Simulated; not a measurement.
```
CELL_PARAMETERS angstrom
      0.00000     2.95048     3.12382
      2.95048     0.00000     3.12382
      2.95048     2.95048     0.00000
ATOMIC_POSITIONS crystal
  Zn 0.50000 0.50000 0.50000
  Te 0.25000 0.25000 0.25000
```

Level of theory: PBEsol with spin-orbit coupling, rigid bands (plane waves, PAW). Condition of this run: biaxial stress xx = yy = 2 GPa (compression positive) (the target of the relaxation). Geometry: cell and atoms relaxed with PBEsol, then loaded as said.

What conductivity effective mass do dilute electrons have at 300 K?

0.090 (x), 0.090 (y), 0.093 (z) mₑ.

What conductivity effective mass do dilute holes have at 300 K?

0.25 (x), 0.25 (y), 0.51 (z) mₑ.

And the band gap?

0.97 eV at this level; semilocal functionals usually fall short of the measured gap.

Rigid bands, one relaxation time for all states, no polarons.
